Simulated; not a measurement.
Sc, element substitutions

Start from Sc in the hcp (Mg type) structure (space group P6_3/mmc, No. 194).

```
Sc
1.0
    3.27721     0.00000     0.00000
   -1.63861     2.83815     0.00000
    0.00000     0.00000     5.08550
Sc
2
Cartesian
  0.00000   1.89210   3.81412
  1.63861   0.94605   1.27137
```

Each row replaces one element on all its sites; cell and atoms are relaxed.

Level of theory: PBEsol (PAW, no SOC), earlier PAW set.

```tsv
change	c/a ratio	volume per atom
base	1.552	23.65 Å³
Sc → Mn	1.617	10.33 Å³
Sc → La	1.648	___
Sc → V	1.802	___
Sc → Ce	1.795	23.76 Å³
```

Task: Complete the table.

Result: 
- Sc → La, volume per atom: 34.46 Å³
- Sc → V, volume per atom: 13.32 Å³

Open 4f shells without U are poorly described, and the f state was not checked. No phonon test of stability was made. For Mn and V in this form, whether it has been made was not checked. Starting moments died away, wholly or in part, for Sc → Mn, Sc → V and Sc → Ce; another magnetic solution may exist. All final runs are without spin polarisation. This is not the structure that Mn has at room temperature and ambient pressure. Nor is it the structure that V (bcc), La (double hcp) or Ce (fcc) has under those conditions.
